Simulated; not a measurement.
An ideal cubic perovskite cell is held by its symmetry; such compounds can tilt or shift off centre at room temperature. Cells marked so need not be the phases stable at ambient conditions, and some may be hypothetical.

The gap is the functional's own. No spin-orbit coupling. Mid-gap values are interpolated on the energy grid.

A. MgSe (Fm-3m, rock salt, not sure to be the ambient phase, 2 atoms a cell, 20.4 Å³ an atom), along the normal of (110)
B. TiPbO₃ (Pm-3m, cubic perovskite, 5 atoms a cell, 12.5 Å³ an atom, -5 GPa at this level), along the normal of (110)
C. VBiO$_{4}$ (I4_1/a, tetragonal scheelite, not the monoclinic ambient phase, 12 atoms a cell, 12.7 Å³ an atom), along the normal of (001)
D. BaTiO₃ (R3m, not sure to be the ambient phase, 5 atoms a cell, 13.1 Å³ an atom, -2 GPa at this level), along the normal of (100) in hexagonal axes

Q: Put the candidates in order of mid-gap decay constant of the slowest evanescent state, highest first, for r2SCAN.

A: C (0.39 1/Å), D (0.36 1/Å), B (0.22 1/Å), A (0.18 1/Å)
